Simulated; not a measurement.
Step 3 of a relaxation of a melt-quenched model of amorphous silicon oxynitride (Si₂₄O₃₆N₈). It is a model cell: composition and starting density were chosen by hand, and all elements were melted together.

```
CELL_PARAMETERS angstrom
      9.65130    -0.15632    -0.03141
     -0.15632     9.31098     0.13758
     -0.03141     0.13758     9.73130
ATOMIC_POSITIONS crystal
  Si 0.76538 0.04124 0.66468
  Si 0.20139 0.68505 0.92977
  Si 0.63019 0.72848 0.70534
  Si 0.33135 0.82795 0.20160
  Si 0.14613 0.50975 0.44279
  Si 0.58709 0.64862 0.25659
  Si 0.71054 0.80685 0.98687
  Si 0.36735 0.41599 0.22444
  Si 0.34026 0.65618 0.67191
  Si 0.45400 0.19950 0.80366
  Si 0.14573 0.14593 0.86154
  Si 0.69105 0.12512 0.93946
  Si 0.07448 0.91120 0.37979
  Si 0.69758 0.38082 0.15430
  Si 0.17100 0.90236 0.68571
  Si 0.14626 0.24111 0.31636
  Si 0.60326 0.46759 0.65910
  Si 0.91979 0.60148 0.04157
  Si 0.13904 0.38939 0.03115
  Si 0.88634 0.67605 0.34875
  Si 0.93046 0.91844 0.90054
  Si 0.70269 0.25077 0.42733
  Si 0.42927 0.09785 0.31506
  Si 0.45989 0.96287 0.60059
  O  0.44760 0.12867 0.65220
  O  0.73417 0.58302 0.70355
  O  0.30583 0.41587 0.06591
  O  0.44340 0.72877 0.29090
  O  0.79199 0.48040 0.04571
  O  0.22243 0.57608 0.57739
  O  0.07445 0.29647 0.89967
  O  0.65021 0.74511 0.13005
  O  0.08287 0.08122 0.34514
  O  0.14955 0.07444 0.70900
  O  0.78261 0.33756 0.29860
  O  0.63943 0.36707 0.53067
  O  0.10750 0.33648 0.44972
  O  0.91564 0.85030 0.35502
  O  0.99399 0.58667 0.44721
  O  0.07789 0.30698 0.17202
  O  0.39850 0.98408 0.44369
  O  0.18157 0.83278 0.27909
  O  0.26012 0.51894 0.31273
  O  0.30648 0.60257 0.83081
  O  0.10383 0.86554 0.53920
  O  0.71721 0.64607 0.37070
  O  0.67409 0.24228 0.05846
  O  0.79270 0.13507 0.52020
  O  0.29496 0.76751 0.04750
  O  0.89404 0.94809 0.73178
  O  0.53005 0.08294 0.90525
  O  0.58704 0.15703 0.34101
  O  0.93980 0.62875 0.20265
  O  0.06079 0.02369 0.95746
  O  0.30653 0.19770 0.88254
  O  0.74781 0.16909 0.78065
  O  0.40209 0.99160 0.18374
  O  0.59891 0.75918 0.86859
  O  0.52613 0.36144 0.77838
  O  0.11400 0.80266 0.82394
  N  0.54531 0.47056 0.21167
  N  0.08199 0.55869 0.99030
  N  0.33914 0.84483 0.67519
  N  0.63168 0.90822 0.63235
  N  0.32714 0.24561 0.29849
  N  0.87244 0.74592 0.94782
  N  0.50299 0.61884 0.62561
  N  0.77987 0.97930 0.98705
```

These are PBE, scalar-relativistic without spin-orbit coupling (plane waves to 420 eV, PAW) values and carry that method's errors. Sampling: the zone centre alone; Fermi-Dirac width 0.02 eV; no spin polarisation.

Question: What forces act on the atoms?

Answer: 
| atom | Fx | Fy | Fz |
|---|---|---|---|
| Si1 | 0.01 | 0.01 | 0.04 |
| Si2 | 0.26 | 0.00 | -0.15 |
| Si3 | -0.09 | -0.09 | 0.13 |
| Si4 | -0.01 | 0.03 | -0.10 |
| Si5 | -0.09 | 0.09 | 0.16 |
| Si6 | 0.09 | -0.08 | 0.05 |
| Si7 | -0.13 | -0.01 | 0.21 |
| Si8 | 0.21 | -0.05 | 0.06 |
| Si9 | -0.09 | -0.06 | -0.07 |
| Si10 | -0.02 | -0.16 | 0.00 |
| Si11 | 0.05 | 0.11 | -0.04 |
| Si12 | 0.04 | 0.00 | 0.05 |
| Si13 | -0.04 | -0.13 | 0.01 |
| Si14 | 0.05 | -0.09 | -0.09 |
| Si15 | 0.24 | -0.09 | 0.03 |
| Si16 | -0.06 | -0.01 | -0.02 |
| Si17 | -0.04 | 0.13 | -0.02 |
| Si18 | 0.02 | -0.14 | -0.14 |
| Si19 | -0.19 | 0.08 | -0.08 |
| Si20 | -0.17 | -0.05 | 0.05 |
| Si21 | -0.28 | 0.17 | 0.13 |
| Si22 | 0.13 | -0.08 | -0.07 |
| Si23 | -0.06 | -0.07 | -0.03 |
| Si24 | -0.01 | 0.01 | -0.06 |
| O25 | 0.02 | -0.08 | 0.06 |
| O26 | -0.09 | 0.13 | -0.06 |
| O27 | -0.04 | -0.07 | -0.16 |
| O28 | -0.03 | 0.14 | -0.21 |
| O29 | -0.01 | 0.08 | 0.14 |
| O30 | 0.23 | -0.16 | -0.06 |
| O31 | 0.33 | 0.10 | 0.27 |
| O32 | 0.00 | 0.15 | 0.01 |
| O33 | 0.02 | 0.01 | 0.09 |
| O34 | 0.00 | -0.19 | 0.08 |
| O35 | 0.00 | -0.05 | 0.01 |
| O36 | -0.02 | 0.09 | 0.02 |
| O37 | -0.03 | 0.03 | -0.03 |
| O38 | 0.07 | -0.11 | 0.09 |
| O39 | 0.18 | 0.06 | 0.00 |
| O40 | -0.05 | -0.01 | 0.05 |
| O41 | 0.07 | 0.07 | -0.01 |
| O42 | 0.27 | -0.13 | 0.17 |
| O43 | -0.04 | -0.01 | -0.02 |
| O44 | -0.22 | 0.17 | -0.12 |
| O45 | -0.29 | 0.25 | -0.08 |
| O46 | -0.05 | 0.09 | -0.14 |
| O47 | -0.01 | -0.03 | 0.11 |
| O48 | -0.03 | 0.09 | 0.00 |
| O49 | -0.18 | 0.01 | 0.10 |
| O50 | 0.00 | -0.03 | -0.06 |
| O51 | -0.04 | 0.23 | -0.01 |
| O52 | -0.03 | 0.06 | -0.03 |
| O53 | 0.01 | 0.24 | -0.02 |
| O54 | -0.16 | -0.11 | -0.08 |
| O55 | -0.03 | -0.03 | -0.05 |
| O56 | 0.03 | -0.03 | -0.04 |
| O57 | -0.03 | -0.10 | 0.10 |
| O58 | 0.19 | -0.08 | -0.23 |
| O59 | -0.04 | 0.01 | 0.00 |
| O60 | 0.22 | 0.02 | -0.16 |
| N61 | -0.15 | -0.03 | 0.03 |
| N62 | -0.14 | -0.17 | 0.19 |
| N63 | 0.04 | -0.01 | 0.00 |
| N64 | 0.04 | -0.11 | 0.01 |
| N65 | 0.04 | 0.00 | -0.09 |
| N66 | 0.21 | 0.07 | 0.04 |
| N67 | 0.02 | -0.07 | 0.24 |
| N68 | -0.07 | -0.04 | -0.18 |
(forces in eV/Å)
